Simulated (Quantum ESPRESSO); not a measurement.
A zone-centre phonon calculation of Mn3Ge (Fm-3m, 4 atoms in the cell; the cubic D0₃ structure, not the hexagonal or tetragonal phase known for this compound) with Quantum ESPRESSO.

Level of theory: LDA (PZ), GBRV 1.5 ultrasoft (LDA) pseudopotentials (plane waves; Quantum ESPRESSO).

```xyz
4
Lattice="0.0000 2.8738 2.8738 2.8738 0.0000 2.8738 2.8738 2.8738 0.0000" Properties=species:S:1:pos:R:3 pbc="T T T"
Mn     1.4369     1.4369     1.4369
Mn     4.3107     4.3107     4.3107
Mn     2.8738     2.8738     2.8738
Ge     0.0000     0.0000     0.0000
```
Moments meant for the start (each program seeds them in its own way; μB, in the order of the atoms Mn Mn Mn Ge): 4.0 4.0 4.0 0.0.

Reference input (self-consistent single point, DFT, LDA (PZ), plane waves, GBRV 1.5 ultrasoft (LDA) pseudopotentials): ecutwfc = 50 Ry; ecutrho = 400 Ry; occupations = smearing; smearing = fd; degauss = 0.0073499 Ry; nspin = 2; potentials = {Mn: mn_lda_v1.5.uspp.F.UPF, Ge: ge_lda_v1.4.uspp.F.UPF}; K_POINTS = automatic 5 5 5 0 0 0; conv_thr = 1e-11 Ry; mixing_beta = 0.3. This run's input differs from it in these lines:

```diff
@@ -12,4 +12,4 @@
     ntyp = 2
-    ecutwfc = 50
-    ecutrho = 400
+    ecutwfc = 30
+    ecutrho = 240
     occupations = 'smearing'
```

Step 2 (ph.x):

```fortran
phonons at the zone centre
&INPUTPH
    outdir = './work'
    tr2_ph = 1.0d-14
    fildyn = 'dyn.G'
/
0.0 0.0 0.0
```

Step 3 (dynmat.x):

```fortran
&INPUT
    fildyn = 'dyn.G'
    asr = 'simple'
/
```

Output, abridged:

Output of step 1:

```
     Self-consistent Calculation

     iteration #  1     ecut=    30.00 Ry     beta= 0.30

     total energy              =    -846.10096868 Ry
     estimated scf accuracy    <       2.54695376 Ry

     total magnetization       =     6.41 Bohr mag/cell
     absolute magnetization    =     6.55 Bohr mag/cell

     iteration #  2     ecut=    30.00 Ry     beta= 0.30

     total energy              =    -845.84156903 Ry
     estimated scf accuracy    <       4.75593068 Ry

     total magnetization       =     4.86 Bohr mag/cell
     absolute magnetization    =     5.22 Bohr mag/cell

     iteration #  3     ecut=    30.00 Ry     beta= 0.30

   [... lines left out ...]

     iteration # 40     ecut=    30.00 Ry     beta= 0.30

     total energy              =    -846.61267692 Ry
     estimated scf accuracy    <          9.7E-11 Ry

     total magnetization       =     1.10 Bohr mag/cell
     absolute magnetization    =     4.17 Bohr mag/cell

     iteration # 41     ecut=    30.00 Ry     beta= 0.30

     Magnetic moment per site  (integrated on atomic sphere of radius R)
     atom   1 (R=0.253)  charge= 13.4361  magn= -0.7277
     atom   2 (R=0.253)  charge= 13.4361  magn= -0.7277
     atom   3 (R=0.253)  charge= 13.3620  magn=  2.4626
     atom   4 (R=0.253)  charge= 12.0381  magn=  0.0343
     End of self-consistent calculation

     the Fermi energy is    17.9814 ev

!    total energy              =    -846.61267692 Ry
     estimated scf accuracy    <          1.2E-12 Ry
     smearing contrib. (-TS)   =      -0.00845289 Ry
     internal energy E=F+TS    =    -846.60422403 Ry

     total magnetization       =     1.10 Bohr mag/cell
     absolute magnetization    =     4.17 Bohr mag/cell

     convergence has been achieved in  41 iterations

     Forces acting on atoms (cartesian axes, Ry/au):

     atom    1 type  1   force =     0.00000000    0.00000000    0.00000000
   [... zero for the other atoms too ...]

     Total force =     0.000000     Total SCF correction =     0.000000

          total   stress  (Ry/bohr**3)                   (kbar)     P=     -527.95
  -0.00358893   0.00000000   0.00000000         -527.95        0.00        0.00
   0.00000000  -0.00358893   0.00000000            0.00     -527.95        0.00
   0.00000000   0.00000000  -0.00358893            0.00        0.00     -527.95

   JOB DONE.
```

Output of step 2:

```
     Reading xml data from directory:

     ./work/pwscf.save/

     G-vector sticks info
     --------------------
     sticks:   dense  smooth     PW     G-vecs:    dense   smooth      PW
     Sum         967     499    151                20107     7119    1243

     Reading collected, re-writing distributed wavefunctions in ./work/

     Number and degeneracy of irreps per q-point
       N         xq(1)         xq(2)         xq(3)   N irreps
       1   0.000000000   0.000000000   0.000000000       4
        3   3   3   3

     Calculation of q =    0.0000000   0.0000000   0.0000000

     phonons at the zone centre

     bravais-lattice index     =            0
     lattice parameter (alat)  =       7.6801  a.u.
     unit-cell volume          =     320.3250 (a.u.)^3
   [... lines left out ...]
     Q(r) pseudized with  8 coefficients,  rinner =    1.400   1.400   1.400
                                                       1.400   1.400

     Mode symmetry, O_h (m-3m)  point group:

     Atomic displacements:
     There are    4 irreducible representations

     Representation     1      3 modes -  To be done

     Representation     2      3 modes -  To be done

     Representation     3      3 modes -  To be done

     Representation     4      3 modes -  To be done

     Alpha used in Ewald sum =   2.2000
     Representation #   1 modes #   1   2   3

     Self-consistent Calculation

      iter #   1   av.it.:  10.9
      thresh= 1.000E-02 alpha_mix =  0.700 |ddv_scf|^2 =  4.145E-06

      iter #   2   av.it.:  19.3
      thresh= 2.036E-04 alpha_mix =  0.700 |ddv_scf|^2 =  9.103E-07

   [... 3 blocks of this kind left out ...]

      iter #   6   av.it.:  21.4
      thresh= 3.975E-08 alpha_mix =  0.700 |ddv_scf|^2 =  8.520E-15
     End of self-consistent calculation

     Convergence has been achieved

     Representation #   2 modes #   4   5   6

   [... 2 blocks of this kind left out ...]

     Self-consistent Calculation

      iter #   1   av.it.:  10.3
      thresh= 1.000E-02 alpha_mix =  0.700 |ddv_scf|^2 =  1.931E-06

      iter #   2   av.it.:  19.1
      thresh= 1.390E-04 alpha_mix =  0.700 |ddv_scf|^2 =  1.385E-07

   [... 4 blocks of this kind left out ...]

      iter #   7   av.it.:  19.6
      thresh= 2.527E-08 alpha_mix =  0.700 |ddv_scf|^2 =  1.640E-15

     End of self-consistent calculation

     Convergence has been achieved

     Number of q in the star =    1
     List of q in the star:
          1   0.000000000   0.000000000   0.000000000

     Diagonalizing the dynamical matrix

     q = (    0.000000000   0.000000000   0.000000000 )

   [... lines left out ...]
     freq (   11) =       7.767448 [THz] =     259.094168 [cm-1]
     freq (   12) =       7.767448 [THz] =     259.094168 [cm-1]
 **************************************************************************

     Mode symmetry, O_h (m-3m)  point group:

     freq (   1-   3) =        -18.6  [cm-1]   --> T_1u G_15  G_4- I
     freq (   4-   6) =        152.0  [cm-1]   --> T_1u G_15  G_4- I
     freq (   7-   9) =        233.3  [cm-1]   --> T_1u G_15  G_4- I
     freq (  10-  12) =        259.1  [cm-1]   --> T_2g G_25' G_5+ R
   JOB DONE.
```

Output of step 3:

```
     diagonalizing the dynamical matrix ...

 q =      0.00000000     0.00000000     0.00000000
 **************************************************************************
     freq (    1) =      -0.000000 [THz] =      -0.000002 [cm-1]
 ( -0.011956   0.000000     0.015327   0.000000     0.499622   0.000000   )
 ( -0.011956   0.000000     0.015327   0.000000     0.499622   0.000000   )
 ( -0.011956   0.000000     0.015327   0.000000     0.499622   0.000000   )
 ( -0.011956   0.000000     0.015327   0.000000     0.499622   0.000000   )
     freq (    2) =       0.000000 [THz] =       0.000000 [cm-1]
 ( -0.438809   0.000000    -0.239660   0.000000    -0.003148   0.000000   )
 ( -0.438809   0.000000    -0.239660   0.000000    -0.003148   0.000000   )
   [... lines left out ...]
 ( -0.000000   0.000000     0.000000   0.000000     0.000000   0.000000   )
     freq (   12) =       7.776563 [THz] =     259.398204 [cm-1]
 (  0.339933   0.000000    -0.309742   0.000000    -0.537127   0.000000   )
 ( -0.339933   0.000000     0.309742   0.000000     0.537127   0.000000   )
 (  0.000000   0.000000    -0.000000   0.000000    -0.000000   0.000000   )
 ( -0.000000   0.000000     0.000000   0.000000     0.000000   0.000000   )
 **************************************************************************
```

The run converged in 41 iterations. 

Summary of the result:
```
Property                                                                                                   Value
----------------------------------------------------------  ----------------------------------------------------
Free energy E − TS                                                                                -11518.7523 eV
Fermi level (on the code's own zero)                                                                    17.98 eV
Pressure                                                                                              -52.79 GPa
Size of the cell's spin moment                                                                           1.10 μB
Site moments (μB, in the program's spheres or projections)                  Mn -0.73, Mn -0.73, Mn 2.46, Ge 0.03
Zone-centre frequencies (cm⁻¹; negative means imaginary)    0, 0, 0, 151, 151, 151, 235, 235, 235, 259, 259, 259
```

The starting cell comes from a database of computed structures (which also holds hypothetical and non-ambient phases and stackings), without a prior relaxation at this level. Its lattice was rescaled by up to half a per cent. The pressure isn't converged at the 30 Ry cutoff: the reference input at 50 Ry gives -16.07 GPa for the same cell. The magnetic order is the one reached from the typed start; others were not searched systematically.

These are the values that this program gave, and no reference: phonons of magnets with augmentation charges are unreliable in this version.
